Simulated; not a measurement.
Start from ZrN in the rock salt structure (space group Fm-3m, No. 225; a = 4.5865 Å).

The change: full substitution Zr → Y; the structure is relaxed again.

Levels (PAW, earlier PAW set): r2SCAN (500 eV, without spin-orbit coupling); HSE06 (420 eV, without spin-orbit coupling); HSE06+SOC (420 eV, spin-orbit coupling included).

The product, rock salt YN (a = 4.8957 Å), in one geometry, relaxed with r2SCAN, under each level:

The valence-band top lists the three highest levels at Γ (Kramers pairs under SOC), from the VBM.

```tsv
level	band gap	lowest conduction level above the VBM at special points	valence-band top at Γ
r2SCAN	0.58 eV	X 0.58 eV; K 2.86 eV; U 2.86 eV; Γ 3.55 eV	0.00, 0.00, 0.00 eV
HSE06	1.09 eV	X 1.09 eV; K 3.50 eV; U 3.50 eV; Γ 4.31 eV	–
HSE06+SOC	1.07 eV	X 1.07 eV; K 3.48 eV; U 3.48 eV; Γ 4.27 eV	0.00, 0.00, -0.07 eV
```

Single points use the geometry relaxed with r2SCAN. HSE06 gaps are upper bounds (no full band path). The spin-orbit shifts are approximate. No phonon test of stability was made. The runs without spin-orbit coupling are not spin-polarised. An odd electron count without spin: ZrN.
